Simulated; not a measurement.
Energy of zinc-blende TlBr (model structure) less that of CsCl-type TlBr, by level of theory

No measured value is used here.

```json
[
 {"level (code)": "LDA", "value (meV/atom)": "188"},
 {"level (code)": "PBE", "value (meV/atom)": "25"},
 {"level (code)": "PBEsol", "value (meV/atom)": "113"},
 {"level (code)": "HSE06", "value (meV/atom)": "43"}
]
```

Density-functional levels without +SOC have no spin–orbit coupling. Each level is taken at its own relaxed cell. The program's density-functional and Hartree–Fock values are scalar-relativistic unless marked +SOC, with PAW data made under PBE.

A model structure was made by putting elements into a prototype or built by hand; it is no filed structure, need not be a known phase, and can be a saddle point held by its symmetry.

The program is a first-principles code.
